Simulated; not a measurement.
ZnSe (zinc blende), cell Zn32Se32, begun in the crystal structure, held near 4 GPa [in the run: it stayed crystalline; mean temperature 296 K (target 300 K); density 5.35 g/cm³], 300 K. 24 frames were taken from MD with PBE, large-core Se and computed both with PBE, large-core Se and with ASE with the machine-learned potential CHGNet 0.3.0.

- plane-wave cutoff = 420 eV
- k-points = Γ only
- Fermi-Dirac width = 0.026 eV
- spin = not polarised; no spin-orbit coupling

Preparation at the same level, by Langevin dynamics: warm 0.12 ps from 600 to 300 K; settle 1.79 ps at 300 K, volume free; hold 0.42 ps at 300 K. A crystal that survives a few picoseconds in a small periodic cell needn't be the stable phase at this temperature. On the run's last frame a denser k-mesh moved the forces by 0.011 eV/Å rms, the static pressure by -0.32 GPa and the free energy by -37 meV/atom, which is about how far such values are converged. Warnings of the run: datasets by core, stress scf threshold loose, symmetry auto disabled.

Task: Estimate the errors of the potential against DFT for these frames.

Result: 
| Property | Value |
|---|---|
| rms force component in DFT | 0.44 eV/Å |
| rms force difference, CHGNet less DFT | 0.133 eV/Å |
| relative force difference | 30 % |
| slope of CHGNet against DFT forces | 0.75 |
| rms difference of relative energies | 0.8 meV/atom |
| spread of DFT energies over the frames | 2.9 meV/atom |
| static pressure, CHGNet less DFT | +0.16 GPa |
| force difference by element | Se 0.169, Zn 0.082 eV/Å |
Forces are off by 30 % of their rms size; a slope under 1 means that the potential is too soft. The potential was trained on another code's PBE and PBE+U relaxation paths of database crystals (MPtrj), so part of the difference may be that of settings. A denser k-mesh moves the DFT forces of one frame by only 0.011 eV/Å rms, but its pressure by -0.32 GPa. That is more than the pressure difference of +0.16 GPa, which is therefore not converged and says little about the potential.
